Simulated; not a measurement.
Substrate model: beta-cristobalite SiO2(111) with single silanols, 2x2 cell, lowest Si atoms H-capped and held; cell 10.3 x 10.3 Å at 60°; in-plane lattice constant set by hand; about 7 Å thick over the host's atoms, 24 atoms held. Level of theory: PBE-D3(BJ) (plane waves to 420 eV, PAW). Sampling: 1x1x1 k points. The slab states were run without spin polarisation. A thicker slab, a larger cell or a denser mesh can move such energies by a tenth of an eV or more. Energies are static: no zero-point or thermal part. Each state was relaxed from one prepared geometry.

One B2H6 a cell is brought to beta-cristobalite SiO2(111) with single silanols. Relaxed result near the molecule:

```
atom    x (Å)  y (Å)   z (Å)
-----  ------  -----  ------
O(41)   8.523  5.621   7.159
O(48)   4.786  8.661   9.175
H(49)   4.292  9.342   9.655
O(50)   7.652  4.050   9.173
H(51)   7.057  4.453   9.826
O(54)  10.142  8.711   9.239
H(55)   9.267  8.417   9.539
B(a0)   6.156  6.359  11.443
B(a1)   7.304  7.412  10.683
H(a2)   5.991  7.341  10.576
H(a3)   7.468  6.430  11.558
H(a4)   5.852  5.324  10.915
H(a5)   5.661  6.663  12.487
H(a6)   7.786  7.075   9.638
H(a7)   7.606  8.442  11.211
```

Task: What is the adsorption energy against the free B2H6 and the slab before, and how much of it is dispersion?

Result: -0.35 eV (negative: bound); the D3 term gives -0.25 eV of it. Its closest contacts to the rest of the cell: H(a4)...H(51) 1.84 Å, H(a6)...H(55) 2.00 Å, H(a2)...O(48) 2.27 Å.

The cristobalite slab is an idealised model of a hydroxylated silica surface, not a relaxed bulk phase.
